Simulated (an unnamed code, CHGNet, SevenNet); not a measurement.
HfSi₂ (Cmcm, No. 63, 6 atoms in the cell; start mp-1069): properties by level of theory

```
level (code)     volume per atom (Å³/atom)  formation enthalpy (eV/atom)
---------------  -------------------------  ----------------------------
CHGNet 0.3.0                         16.44                        -0.608
SevenNet-0                           16.41                             …
SevenNet-l3i5                        16.41                             …
LDA (unnamed code)                         15.52                        -0.670
PBE-D4 (unnamed code)                          …                             …
```

Problem. Complete the blanks.

Solution. 
- SevenNet-0, formation enthalpy (eV/atom): -0.589
- SevenNet-l3i5, formation enthalpy (eV/atom): -0.573
- PBE-D4 (unnamed code), volume per atom (Å³/atom): 15.96
- PBE-D4 (unnamed code), formation enthalpy (eV/atom): -0.631

Caveats: the energies of CHGNet 0.3.0 can hold anion corrections fitted to measured formation enthalpies (CHGNet 0.3.0); the relaxation could not lower the start's symmetry, so the cell can be a saddle point above a distorted one (CHGNet 0.3.0, SevenNet-0, SevenNet-l3i5, LDA, PBE-D4). The unnamed code's density-functional and Hartree–Fock values are scalar-relativistic unless marked +SOC, with PAW data made under PBE.

A start named mp-… is a Materials Project structure, which need not be a measured phase.
